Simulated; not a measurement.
Effect of electrons 5.0×10^20 cm⁻³ on CdTe

Consider CdTe in the zinc blende structure (space group F-43m, No. 216; a = 6.6180 Å).

One thing is altered: electron doping at 5.0×10^20 cm⁻³ (0.0362 per cell), with a uniform compensating background at fixed cell and a 300 K Fermi–Dirac width.

All numbers come from DFT with PBE, PAW potentials and a 420 eV plane-wave cutoff, no SOC. Γ-centred 20×20×20 mesh, Fermi–Dirac width 0.0259 eV.

```tsv
quantity	base	changed	shift
gap between the host's bands	0.59 eV	0.58 eV	-0.01 eV
gap character	direct at Γ	direct at Γ	–
valley order (the lowest conduction-band minima on the path, energy above the VBM, named in the base's zone)	Γ 0.59 eV; L along ⟨111⟩ 1.76 eV	Γ 0.58 eV; L along ⟨111⟩ 1.75 eV	–
Fermi level relative to the doped band's edge (positive inside the band; to 0.05 eV)	–	+1.15 eV	–
```

Carriers are added with a uniform compensating background; total energy and stress of such cells depend on the potential's zero and are not compared. Spin-orbit coupling is missing from the scalar runs, and it is large for Te. Relaxations keep the symmetry of their start, so a distortion to a lower symmetry or another phase is not found.
